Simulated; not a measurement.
## Molecules adsorbed on beta-cristobalite SiO2(100) with geminal silanols

Substrate model: beta-cristobalite SiO2(100) with geminal silanols, 2x2 cell, lowest Si atoms H-capped and held; cell 10.3 x 10.3 Å; in-plane lattice constant set by hand; about 5 Å thick over the host's atoms, 20 atoms held. Calculation: PBE-D3(BJ) (plane waves to 420 eV, PAW). Energies are static, against the free molecule and the relaxed surface, one molecule a surface cell, each from one prepared geometry; negative means bound. Cells are small and meshes coarse, so shifts of a tenth of an eV are possible. Spin was allowed only where an open shell was expected (on metallic slabs mostly not); no spin-orbit coupling or Hubbard U.

```json
[
 {"molecule": "GeH4", "D3 part (eV)": "-0.22", "adsorption energy (eV)": "-0.28"},
 {"molecule": "ZrCl4", "D3 part (eV)": "-0.56", "adsorption energy (eV)": "-1.04"},
 {"molecule": "AlCl3", "D3 part (eV)": "-0.48", "adsorption energy (eV)": "-1.81"},
 {"molecule": "BCl3", "D3 part (eV)": "-0.47", "adsorption energy (eV)": "-0.79"},
 {"molecule": "GaCl3", "D3 part (eV)": "-0.47", "adsorption energy (eV)": "-1.36"},
 {"molecule": "TaF5", "D3 part (eV)": "-0.38", "adsorption energy (eV)": "-1.47"},
 {"molecule": "DMZ", "D3 part (eV)": "-0.31", "adsorption energy (eV)": "?"}
]
```

Fit the adsorption energy against its dispersion part for the complete rows, predict the missing entry, and say how much of the binding the dispersion term explains on this surface.

Means: D3 part -0.430, adsorption energy -1.125 eV; sum of products of deviations 0.1794, sum of squared deviations of the D3 part 0.0692; slope 2.59, intercept -0.01 eV, scatter 0.41 eV (root mean square). Prediction: 2.59 x (-0.31) + (-0.01) = -0.81 eV; computed: -0.52 eV, a miss of 0.29 eV. The scatter is nearly the spread of the energies (0.50 eV), so the dispersion part explains little of the differences here.

Here DMZ is dimethylzinc; AlCl3 is the monomer; GaCl3 is the monomer; TaF5 is the monomer. The cristobalite slab is an idealised model of a hydroxylated silica surface, not a relaxed bulk phase.
